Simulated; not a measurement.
System: SiF4 (I-43m, No. 217, 5 atoms in the cell). Method: r²SCAN (PAW).

Run with plane-wave cutoff 560 eV, 10×10×10 k mesh, Fermi–Dirac smearing 0.01 eV, scalar-relativistic PAW data made under PBE.

Cell (relaxed at this level):

F$_{4}$Si is modelled in the cubic space group I-43m (No. 217), Pearson symbol cI10. Conventional cell: a = 5.367 Å, b = 5.367 Å, c = 5.367 Å, α = 90.00°, β = 90.00°, γ = 90.00°. Si on 2a sees 4 F at 1.561 Å (tetrahedral). F on 8c sees 1 Si at 1.561 Å. (Neighbours: up to the widest gap in distance over summed covalent radii, below 1.35, at either atom.)
(The calculation used a cell of 5 atoms; values per cell refer to that cell.)

### Question
Predict the bulk modulus, band gap and smallest direct gap on the k points sampled.

### Answer

* **bulk modulus**: 7.68 GPa
* **band gap**: 8.90 eV (indirect)
* **smallest direct gap on the k points sampled**: 9.53 eV

Note: the relaxation could not lower the start's symmetry, so the cell can be a saddle point above a distorted one.

Static lattice: no zero-point or thermal effects.

It cost very roughly 10 core-minutes of CPU time.
